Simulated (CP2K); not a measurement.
```yaml
crystal:
  lattice:
    - [6.29870, 0.00000, 0.00000]
    - [-10.17778, 4.96251, 0.00000]
    - [0.00000, 0.00000, 7.12689]
  atoms:
    - { symbol: S, position: [0.00000, 0.39631, 0.71937] }
    - { symbol: S, position: [0.00000, 0.32748, 0.28063] }
    - { symbol: S, position: [0.00000, 0.72464, 0.55971] }
    - { symbol: S, position: [0.00000, 0.99914, 0.44030] }
    - { symbol: Si, position: [0.50000, 0.61189, 0.50001] }
    - { symbol: Si, position: [0.50000, 0.11189, 0.50001] }
```

Computed with PBE, GPW, DZVP-MOLOPT-SR-GTH basis, GTH-PBE potentials (GTH_POTENTIALS) (CP2K).

The set-up and first iterations of a CP2K log for a (110) slab of SiS2 (cut from a parent of space group no. 72; 6 atoms in the cell):

```
 GLOBAL| Method name                                                        CP2K
 GLOBAL| Project name                                                       bulk
 GLOBAL| Run type                                                   ENERGY_FORCE

 CELL| Volume [angstrom^3]:                                           222.767825
 CELL| Vector a [angstrom]:       6.299     0.000     0.000   |a| =     6.298705
 CELL| Vector b [angstrom]:     -10.178     4.963     0.000   |b| =    11.323146
 CELL| Vector c [angstrom]:       0.000     0.000     7.127   |c| =     7.126893
 CELL| Angle (b,c), alpha [degree]:                                    90.000000
 CELL| Angle (a,c), beta  [degree]:                                    90.000000
 CELL| Angle (a,b), gamma [degree]:                                   154.006956
 CELL| Numerically orthorhombic:                                              NO
   [... lines left out ...]
 BRILLOUIN| K-point symmetry accuracy                               0.100000E-05
 BRILLOUIN| K-Point point group symmetrization                               OFF
 BRILLOUIN| Wavefunction type                                            COMPLEX
 BRILLOUIN| List of Kpoints [2 Pi/Bohr]                                       10
 BRILLOUIN| Number           Weight            X              Y              Z
 BRILLOUIN|     1           0.12500       -0.25000       -0.25000        0.00000
 BRILLOUIN|     2           0.12500       -0.25000        0.00000        0.00000
 BRILLOUIN|     3           0.12500       -0.25000        0.25000        0.00000
   [... 7 lines left out ...]
 *******************************************************************************

 Extrapolation method: initial_guess

 Re-scaling the density matrix to get the right number of electrons
                  # Electrons              Trace(P)               Scaling factor
                           32                32.000                        1.000

 Number of electrons:                                                         32
 Number of occupied orbitals:                                                 16
 Number of molecular orbitals:                                                22

 Number of orbital functions:                                                 78
 Number of independent orbital functions:                                     78
 SCF WAVEFUNCTION OPTIMIZATION

  Step     Update method      Time    Convergence         Total energy    Change
     1 NoMix/Diag. 0.20E+00      -     1.57895300       -49.0786101936 -4.91E+01
     2 Broy./Diag. 0.20E+00      -     0.01883711       -48.0713797535  1.01E+00
     3 Broy./Diag. 0.20E+00      -     0.09809075       -48.3169505950 -2.46E-01
     4 Broy./Diag. 0.20E+00      -     0.00092819       -48.8515003616 -5.35E-01
     5 Broy./Diag. 0.20E+00      -     0.00297254       -48.8131443168  3.84E-02
     6 Broy./Diag. 0.20E+00      -     0.00049589       -48.8145388101 -1.39E-03
```

Q: Will this run converge, and how will it end?

A: The run converged in 30 iterations. Its thresholds were met; that alone does not show that basis and mesh suffice. It ends on: free energy E − TS -1329.0877 eV; top of the valence band (on the code's own zero) -0.72 eV; gap on the k-point mesh 3.32 eV; pressure averaged over the cell with its vacuum 1.89 GPa; largest force (vector length) 0.507 eV/Å. The log goes on:

```
   [... 20 lines left out ...]
    27 Broy./Diag. 0.20E+00      -     0.00000060       -48.8430697943 -1.36E-06
    28 Broy./Diag. 0.20E+00      -     0.00000010       -48.8430722055 -2.41E-06
    29 Broy./Diag. 0.20E+00      -     0.00000013       -48.8430712997  9.06E-07
    30 Broy./Diag. 0.20E+00      -     0.00000007       -48.8430723244 -1.02E-06
  *** SCF run converged in    30 steps ***

  Overlap energy of the core charge distribution:               0.00000000208857
  Self energy of the core charge distribution:               -117.23419917875458
  Core Hamiltonian energy:                                     26.41839329498268
  Hartree energy:                                              53.53281590315276
  Exchange-correlation energy:                                -11.56008234589764
  Electronic entropic energy:                                  -0.00000000000000
  Fermi energy:                                                 0.05016542188361

  Total energy:                                               -48.84307232442822
  Total energy (extrapolated to T->0):                        -48.84307232442822

                     Mulliken Population Analysis

 #  Atom  Element  Kind  Atomic population                           Net charge
   [... lines left out ...]
 FORCES| Total atomic force                                       5.99960791E-07

 STRESS| Analytical stress tensor [bar]
 STRESS|                        x                   y                   z
 STRESS|      x        1.68798482996E+04   1.21576544806E+03   1.76728090508E+03
 STRESS|      y        1.21576544806E+03   1.87804692001E+04  -8.61664478609E+02
 STRESS|      z        1.76728090508E+03  -8.61664478609E+02   2.10206400995E+04
 STRESS| 1/3 Trace                                             1.88936525331E+04
```

For comparison: a first run was changed to give this one (vacuum of 4 angstrom (first run: 14 Å)), and from it to this one the free energy rises by 31.4 meV/atom, the largest force hardly changes in size (0.510 to 0.507 eV/Å) but moves to another S atom, as the outward force on the outermost S atoms falls from about 0.50 to 0.27 eV/Å, and the gap on the mesh goes from 3.355 to 3.319 eV. Across 4 Å the slab's periodic images still interact, and a single k-point along that axis is coarse for so short a cell, so these values are not those of an isolated slab.

The starting cell comes from a database of computed structures (which also holds hypothetical and non-ambient phases and stackings), without a prior relaxation at this level. The slab is cut from that crystal, and its faces are unrelaxed. Its lattice was rescaled by up to half a per cent. Spin polarisation is off, though cut faces can carry moments; a gap of a slab can lie between surface states. Values carry the incompleteness of an atom-centred basis.

The run was DFT PBE, GPW, DZVP-MOLOPT-SR-GTH basis, GTH-PBE potentials (GTH_POTENTIALS). Main settings of its input:

- CUTOFF = 400 Ry
- REL_CUTOFF = 50 Ry
- SMEAR/METHOD = FERMI_DIRAC
- ELECTRONIC_TEMPERATURE = 116.05 K
- KPOINTS/SCHEME = MONKHORST-PACK 4 4 1
- GAMMA_CENTERED = T
- XC_FUNCTIONAL = PBE
- S/BASIS_SET = DZVP-MOLOPT-SR-GTH-q6
- S/POTENTIAL = GTH-PBE-q6
- Si/BASIS_SET = DZVP-MOLOPT-SR-GTH-q4
- Si/POTENTIAL = GTH-PBE-q4
- METHOD = GPW
